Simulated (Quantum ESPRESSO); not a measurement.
Input and output of a self-consistent single point for GaSe (P6_3/mmc, 8 atoms in the cell) (Quantum ESPRESSO)

Method of the run: PBE, GBRV 1.5 ultrasoft (PBE) pseudopotentials (plane waves; Quantum ESPRESSO).

Input as run:

```fortran
&CONTROL
   calculation = 'scf'
   outdir = './out'
   pseudo_dir = './'
   tprnfor = .true.
   tstress = .true.
/
&SYSTEM
   ibrav = 0
   nat = 8
   ntyp = 2
   ecutwfc = 50
   ecutrho = 250
   occupations = 'smearing'
   smearing = 'gaussian'
   degauss = 0.000734986
/
&ELECTRONS
   conv_thr = 1e-10
   mixing_beta = 0.4
/
ATOMIC_SPECIES
Ga    69.7230  ga_pbe_v1.4.uspp.F.UPF
Se    78.9710  se_pbe_v1.uspp.F.UPF
CELL_PARAMETERS {bohr}
   7.2367737217     0.0000000000     0.0000000000
  -3.6183868609     6.2672298845     0.0000000000
   0.0000000000     0.0000000000    31.7004335303
ATOMIC_POSITIONS {crystal}
Ga    0.3333333333    0.6666666667    0.1761400000
Ga    0.6666666667    0.3333333333    0.8238600000
Ga    0.6666666667    0.3333333333    0.6761400000
Ga    0.3333333333    0.6666666667    0.3238600000
Se    0.3333333333    0.6666666667    0.6061300000
Se    0.6666666667    0.3333333333    0.3938700000
Se    0.6666666667    0.3333333333    0.1061300000
Se    0.3333333333    0.6666666667    0.8938700000
K_POINTS {automatic}
4 4 1  0 0 0
```

Output, abridged:

```
     Message from routine setup:
     using ibrav=0 with symmetry is DISCOURAGED, use correct ibrav instead
     G-vector sticks info
     --------------------
     sticks:   dense  smooth     PW     G-vecs:    dense   smooth      PW
     Sum         913     721    211                96135    68675   10523

     bravais-lattice index     =            0
     lattice parameter (alat)  =       7.2368  a.u.
     unit-cell volume          =    1437.7581 (a.u.)^3
     number of atoms/cell      =            8
     number of atomic types    =            2
     number of electrons       =       100.00
     number of Kohn-Sham states=           60
     kinetic-energy cutoff     =      50.0000  Ry
     charge density cutoff     =     250.0000  Ry
     scf convergence threshold =      1.0E-10
     mixing beta               =       0.4000
     number of iterations used =            8  plain     mixing
     Exchange-correlation= SLA  PW   PBE  PBE
                           (   1   4   3   4   0   0   0)

     crystal axes: (cart. coord. in units of alat)
               a(1) = (   1.000000   0.000000   0.000000 )
               a(2) = (  -0.500000   0.866025   0.000000 )
               a(3) = (   0.000000   0.000000   4.380465 )

     reciprocal axes: (cart. coord. in units 2 pi/alat)
               b(1) = (  1.000000  0.577350 -0.000000 )
               b(2) = (  0.000000  1.154701  0.000000 )
               b(3) = (  0.000000 -0.000000  0.228286 )

     ./ga_pbe_v1.4.uspp.F.UPF
     Pseudo is Ultrasoft + core correction, Zval = 19.0
     Using radial grid of  871 points,  6 beta functions with:
     Q(r) pseudized with  8 coefficients,  rinner =    1.250   1.250   1.250
                                                       1.250   1.250

     ./se_pbe_v1.uspp.F.UPF
     Pseudo is Ultrasoft + core correction, Zval =  6.0
     Using radial grid of  877 points,  6 beta functions with:
     Q(r) pseudized with  8 coefficients,  rinner =    1.300   1.300   1.300
                                                       1.300   1.300

     atomic species   valence    mass     pseudopotential
     Ga               19.00    69.72300     Ga( 1.00)
     Se                6.00    78.97100     Se( 1.00)

     24 Sym. Ops., with inversion, found (12 have fractional translation)

   Cartesian axes

     site n.     atom                  positions (alat units)
         1        Ga     tau(   1) = (  -0.0000000   0.5773503   0.7715751  )
         2        Ga     tau(   2) = (   0.5000000   0.2886751   3.6088898  )
         3        Ga     tau(   3) = (   0.5000000   0.2886751   2.9618076  )
         4        Ga     tau(   4) = (  -0.0000000   0.5773503   1.4186574  )
         5        Se     tau(   5) = (  -0.0000000   0.5773503   2.6551312  )
         6        Se     tau(   6) = (   0.5000000   0.2886751   1.7253337  )
         7        Se     tau(   7) = (   0.5000000   0.2886751   0.4648987  )
         8        Se     tau(   8) = (  -0.0000000   0.5773503   3.9155662  )

     number of k points=     4  Gaussian smearing, width (Ry)=  0.0007
                       cart. coord. in units 2pi/alat
        k(    1) = (   0.0000000   0.0000000   0.0000000), wk =   0.1250000
        k(    2) = (   0.0000000   0.2886751   0.0000000), wk =   0.7500000
        k(    3) = (   0.0000000  -0.5773503   0.0000000), wk =   0.3750000
        k(    4) = (   0.2500000   0.4330127   0.0000000), wk =   0.7500000

     Dense  grid:    96135 G-vectors     FFT dimensions: (  40,  40, 160)

     Smooth grid:    68675 G-vectors     FFT dimensions: (  36,  36, 144)

     Initial potential from superposition of free atoms

     starting charge      95.9997, renormalised to     100.0000

     Self-consistent Calculation

     iteration #  1     ecut=    50.00 Ry     beta= 0.40
     Davidson diagonalization with overlap
     ethr =  1.00E-02,  avg # of iterations =  3.2

     total energy              =   -1830.00724752 Ry
     estimated scf accuracy    <      17.62637438 Ry

     iteration #  2     ecut=    50.00 Ry     beta= 0.40
     Davidson diagonalization with overlap
     ethr =  1.00E-02,  avg # of iterations =  2.0

     total energy              =   -1835.56385386 Ry
     estimated scf accuracy    <       2.63678295 Ry

     iteration #  3     ecut=    50.00 Ry     beta= 0.40
     Davidson diagonalization with overlap
     ethr =  2.64E-03,  avg # of iterations =  2.0

     total energy              =   -1836.05912514 Ry
     estimated scf accuracy    <       0.51717828 Ry

   [... 8 blocks of this kind left out ...]

     iteration # 12     ecut=    50.00 Ry     beta= 0.40
     Davidson diagonalization with overlap
     ethr =  1.34E-11,  avg # of iterations =  3.8

     total energy              =   -1836.11333326 Ry
     estimated scf accuracy    <          8.7E-10 Ry

     iteration # 13     ecut=    50.00 Ry     beta= 0.40
     Davidson diagonalization with overlap
     ethr =  8.71E-13,  avg # of iterations =  5.0

     End of self-consistent calculation

          k = 0.0000 0.0000 0.0000 (  8633 PWs)   bands (ev):

   -88.7351 -88.7351 -88.7350 -88.7350 -88.7342 -88.7342 -88.7341 -88.7341
   -88.7016 -88.7016 -88.6888 -88.6888  -9.2852  -9.2851  -9.1660  -9.1660
    -9.1659  -9.1659  -9.1080  -9.1080  -9.1080  -9.1080  -9.1055  -9.1055
    -9.1055  -9.1055  -8.9745  -8.9745  -8.9745  -8.9745  -8.9636  -8.9610
    -8.1387  -8.0363  -7.9513  -7.8403  -1.0245  -0.7972   1.3916   2.0701
     4.3834   4.3834   4.4131   4.4470   4.4470   4.5030   4.5030   4.5702
     4.5702   5.6301   6.4845   7.2908   7.7907   7.8499   9.6575   9.6575
     9.7040   9.7040  11.0156  11.0167

          k = 0.0000 0.2887 0.0000 (  8574 PWs)   bands (ev):

   -88.7352 -88.7352 -88.7351 -88.7351 -88.7342 -88.7341 -88.7341 -88.7340
   -88.7016 -88.7015 -88.6887 -88.6887  -9.2979  -9.2965  -9.2426  -9.2406
    -9.2062  -9.2027  -9.1640  -9.1639  -9.1166  -9.1166  -9.0925  -9.0925
    -9.0866  -9.0866  -9.0091  -9.0084  -8.9775  -8.9775  -8.8967  -8.8966
    -7.5654  -7.4781  -7.4191  -7.3248  -0.8716  -0.8190   0.9197   0.9860
     2.0290   2.3474   2.6006   3.4491   3.6586   3.7466   3.8498   3.9483
     4.7280   5.0451   7.6304   7.8763   7.9363   8.0281   9.9562  10.0488
    10.1823  10.2250  10.3204  10.5615

   [... 2 blocks of this kind left out ...]

     the Fermi energy is     5.7113 ev

!    total energy              =   -1836.11333326 Ry
     estimated scf accuracy    <          3.2E-11 Ry
     smearing contrib. (-TS)   =      -0.00000000 Ry
     internal energy E=F+TS    =   -1836.11333326 Ry

     The total energy is F=E-TS. E is the sum of the following terms:
     one-electron contribution =   -1925.32984194 Ry
     hartree contribution      =     990.91428569 Ry
     xc contribution           =    -312.86577923 Ry
     ewald contribution        =    -588.83199778 Ry

     convergence has been achieved in  13 iterations

     Forces acting on atoms (cartesian axes, Ry/au):

     atom    1 type  1   force =     0.00000000   -0.00000000   -0.00008639
     atom    2 type  1   force =     0.00000000    0.00000000    0.00008639
     atom    3 type  1   force =     0.00000000    0.00000000   -0.00008639
     atom    4 type  1   force =     0.00000000    0.00000000    0.00008639
     atom    5 type  2   force =     0.00000000   -0.00000000    0.00435575
     atom    6 type  2   force =    -0.00000000   -0.00000000   -0.00435575
     atom    7 type  2   force =    -0.00000000   -0.00000000    0.00435575
     atom    8 type  2   force =     0.00000000    0.00000000   -0.00435575

     Total force =     0.008713     Total SCF correction =     0.000050

          total   stress  (Ry/bohr**3)                   (kbar)     P=       -0.44
   0.00000482   0.00000000   0.00000000            0.71        0.00        0.00
   0.00000000   0.00000482   0.00000000            0.00        0.71        0.00
  -0.00000000  -0.00000000  -0.00001869           -0.00       -0.00       -2.75

   JOB DONE.
```

The run converged in 13 iterations.

The starting cell comes from a database of computed structures (which also holds hypothetical and non-ambient phases and stackings), without a prior relaxation at this level. Its lattice was rescaled by a random factor within 2.5 % of one.

Cost on one core of a shared machine: roughly 40 s.
